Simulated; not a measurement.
AlP (R3m), r2SCAN with spin-orbit coupling, rigid bands run with an electronic-structure code: Condition of this run: uniaxial stress along [111] of 2 GPa (compression positive) (the target of the relaxation). band gap 1.82 eV, N_c = 1.69e19 cm⁻³ and N_v = 1.99e19 cm⁻³ at 300 K, conductivity masses of 0.336 mₑ (electrons) and 0.529 mₑ (holes). Take k_BT = 0.02585 eV.

### Question
A film of it is 5 nm thick. Estimate the confinement energies in an infinite well.

### Answer
ħ²π²/(2m t²) = 0.376 eV·nm²/(m/mₑ × t²) gives 44.8 meV for electrons and 28.4 meV for holes, so the gap would widen to about 1.89 eV. Finite barriers and nonparabolic bands lower this, and with several valleys or bands the heaviest mass along the normal sets the lowest level, not this average.

### Question
What thermal injection velocity √(2k_BT/πm) limits a ballistic channel?

### Answer
9.28e6 cm/s for electrons and 7.40e6 cm/s for holes, a ratio of √(m_h/m_e) = 1.25, for dilute carriers.

### Question
Find the intrinsic carrier density and the intrinsic Fermi level.

### Answer
n_i = √(N_c N_v) exp(−E_g/2k_BT) = 1.83e19 × exp(−35.20) = 9.5e3 cm⁻³. The level lies (k_BT/2) ln(N_v/N_c) = 2 meV from mid-gap (positive towards the conduction band). Each 0.1 eV added to the gap lowers n_i by a factor of 6.9.

Rigid, parabolic bands with the computed gap; masses take one relaxation time for all states.
